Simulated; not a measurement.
**Pressure series in AlN**

Consider AlN in the rock salt structure (space group Fm-3m, No. 225; a = 4.045 Å; a cell from a computed database, its experimental status unchecked).

Cell and atoms are relaxed at each pressure.

Levels (PAW): PBEsol (420 eV, spin-orbit coupling left out); HSE06 (420 eV, no SOC).

```
pressure (GPa)  band gap, PBEsol (eV)  band gap, HSE06 (eV)
--------------  ---------------------  --------------------
-2                               4.47                  5.94
-1                               4.51                  5.98
0                                4.55                  6.02
0.3                              4.56                  6.04
0.7                              4.57                  6.05
1.5                              4.60                  6.08
3                                4.65                  6.14
5                                   ?                     ?
10                               4.89                  6.40
```

### Question
Fit E_g = E₀ + αP + βP² to the rows shown and predict the withheld row.

### Answer
Least squares on the printed values gives 

- PBEsol: E₀ = 4.55 eV, α = 36.2 meV/GPa, β = -0.19 meV/GPa² (largest residual 0.00 eV); this predicts 4.72 eV, and the run gives 4.72 eV, in agreement
- HSE06: E₀ = 6.02 eV, α = 40.3 meV/GPa, β = -0.25 meV/GPa² (largest residual 0.01 eV); this predicts 6.22 eV, and the run gives 6.22 eV, in agreement.

Single points use the geometry relaxed with PBEsol. HSE06 was sampled on its mesh, a few special points and the semilocal edge points, so its gap is an upper bound. Load acts through the strain it causes; cell and atoms are relaxed under it. No phonon test of stability was made. Competing high-pressure phases were not computed. This is not the structure that AlN has at room temperature and ambient pressure.
